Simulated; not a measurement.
Cell and atoms of amorphous Si$_{21}$Ge$_{3}$O$_{47}$:

```xyz
71
Lattice="9.9822 0.0578 0.0346 0.0578 9.9273 0.1789 0.0346 0.1789 10.4819" Properties=species:S:1:pos:R:3 pbc="T T T"
Si     7.8605     2.3924     7.6594
Si     5.1855     8.8040     0.7066
Si     7.6025     9.2447     2.7491
Si     7.8772     4.4257     5.5971
Si     2.6020     9.8002    10.6234
Si     3.3478     6.8832     4.9024
Si     0.2318     1.1284     5.7283
Si     0.0826     7.9742     1.1523
Si     8.7088     3.6767    10.5136
Si     1.0613     6.0362     3.2946
Si     4.5532     8.8062     8.5546
Si     1.4344     2.9295     3.6610
Si     6.3768     6.6427     4.0156
Si     2.7677     2.3701     6.1781
Si     5.4606     1.0282     6.5502
Si     0.8485     8.1371     5.4354
Si     1.2837     5.2057     9.9920
Si     2.7940     5.0256     7.5267
Si     6.0473     4.3436     1.7503
Si     1.2599     2.2992     0.7430
Si     6.7555     2.1267     3.8045
Ge     7.8600     6.9891     9.8858
Ge     4.1470     6.1403    10.1079
Ge     9.6877     6.1123     7.3148
O      6.4570     9.1874     1.6104
O      0.2561     2.1143     4.4351
O      9.6084     2.4716     0.8803
O      2.6676     6.2276     3.5591
O      7.4145     4.0343     0.8720
O      4.5699     7.1822     8.5944
O      7.5659     0.8579     3.1406
O      4.9559     9.4439     7.0832
O      4.9048     7.1096     4.5608
O      7.2561     3.7224     6.9248
O      3.1482     5.9270     6.2288
O      2.7792     2.8470     4.6015
O      3.0723     9.3105     9.1246
O      5.8500     2.9822     2.7082
O      0.2987     6.9964     4.3957
O      8.2180     6.3840     8.1782
O      0.4016     6.5310     1.8957
O      5.9338     1.3553     5.0129
O      7.2297     8.0254     3.7931
O      1.7804     1.2883    10.2635
O     10.0295     9.6041     5.3591
O      7.7680     3.2871     4.4194
O      2.3404     6.3244    10.4878
O      8.3065     2.8813     9.1466
O      4.7032     7.2547     0.8085
O      9.0794     8.9462     2.1242
O      1.8302     2.2050     2.2586
O      7.0793     5.7819     5.2134
O      4.2204     2.0508     6.7819
O      4.8562     4.6366     0.6859
O      2.4805     8.2541     5.2274
O      3.9066     9.7729     1.0780
O      1.2488     5.4855     8.2762
O      0.4870     7.5702     6.9207
O      9.1091     1.6986     6.8461
O      9.6198     5.0618    10.2245
O      6.6520     1.3077     7.6333
O      2.1990     3.6157     7.0261
O      6.3327     5.6599     2.7095
O      1.5047     8.7050     0.9531
O      1.8730     3.7910    10.4710
O      9.4232     4.8883     6.0509
O      3.7865     4.8508     8.7611
O      9.4286     7.8907    10.2214
O      5.6770     9.3306     9.6423
O      0.8286     4.4257     3.3792
O      1.7237     1.1358     6.4015
```

Level of theory: PBE, scalar-relativistic without spin-orbit coupling (plane waves to 420 eV, PAW). The usual formal charges leave 2 electrons over, so the level spacing at the Fermi energy parts defect or band states and needn't be the band gap.

The cell was made by melting and quenching with the CHGNet potential and then relaxed with DFT. O atoms were pushed apart under 1.9 Å during the dynamics, to hinder bonds among them. The hot cell started wider than the set density and was brought back towards it in steps. It is the lowest in DFT energy of 2 quenches. It is a model cell: composition and starting density were chosen by hand, and all elements were melted together. No dispersion term was used. Its density started from a set value of 2.53 and ended at 2.49 g/cm³. The simulated quench (nominally 390 K/ps over its main leg) is rapid and tends to freeze in more defects than a deposited or slowly cooled glass has. A cell of this size samples the disorder only roughly. Volume and shape were free in the relaxation.

Bonds are counted up to Si-Si 2.60 Å, Si-Ge 2.70 Å, Si-O 1.92 Å, Ge-Ge 2.81 Å, Ge-O 2.23 Å, O-O 1.58 Å. Two cations that share two anions don't count as bonded, nor two that share one unless they lie closer than Si-Si 2.38 Å, Si-Ge 2.47 Å, Ge-Ge 2.57 Å.

**Question.** Give the coordination numbers, mean bond lengths and angles.

**Answer.** 
* **Mean coordination of Si by anions**: 4.00 (21 with 4)
* **Mean coordination of Ge by anions**: 3.67 (1 with 2, 1 with 4, 1 with 5)
* **Mean coordination of O**: 2.02 (46 with 2, 1 with 3)
* **Mean Si-O bond**: 1.638 Å (spread 0.026 Å, 84 counted)
* **Mean Ge-O bond**: 1.836 Å (spread 0.060 Å, 11 counted)
* **Bond angle at Si**: mean 109.4°, spread 5.2°
* **Bond angle at Ge**: mean 107.6°, spread 21.3°
* **Bond angle at O**: mean 137.2°, spread 15.6°

**Question.** Which atoms depart from the coordination of a perfect tetrahedral network (4 for Si and Ge, 2 for O)?

**Answer.** Ge22 has 2; Ge23 has 5 (O49 1.85 Å, O54 1.85 Å, O47 1.86 Å, O30 1.89 Å, O67 1.90 Å); O57 has 3 (Si17 1.74 Å, Si18 1.78 Å, Ge24 1.92 Å).

**Question.** List the pairs of like atoms that count as bonded by the rules above.

**Answer.** There are none by these rules.
